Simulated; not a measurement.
# The (111) surface of monoclinic ZrO2 in its 1x1 cell (cut with top plane 2 O, bottom plane 2 O), relaxed from an ideal cut (the real face may reconstruct), outermost plane spacing 0.17 Å in the ideal cut (one of several cuts of this face), with 2 Zr a cell over the bulk's ratio, from a spin-polarised start

Method: PBE (plane waves to 420 eV, PAW).

Set-up: 56 atoms, O36Zr20, 12.8 Å thick at the start; mesh 4x4x1; 0.025 eV smearing; dipole correction on; all atoms relaxed; start symmetry kept, larger cells not searched; spin-polarised from one start with parallel moments (other orders not tried), no spin-orbit, no U. The starting moment vanished.

```json
{
  "ionisation potential (bulk valence edge below the top vacuum level)": "7.01 eV",
  "electron affinity (the ionisation potential less the bulk band gap)": "3.37 eV",
  "gap_of_the_slab_on_its_k_mesh": "0.32 eV",
  "highest_filled_level_below_the_top_vacuum_level": "3.53 eV",
  "energy_released_by_relaxation": "1.11 eV",
  "magnetic_moment_of_the_cell": "0.00 μB",
  "cost": "around 90 core-minutes (rough)"
}
```
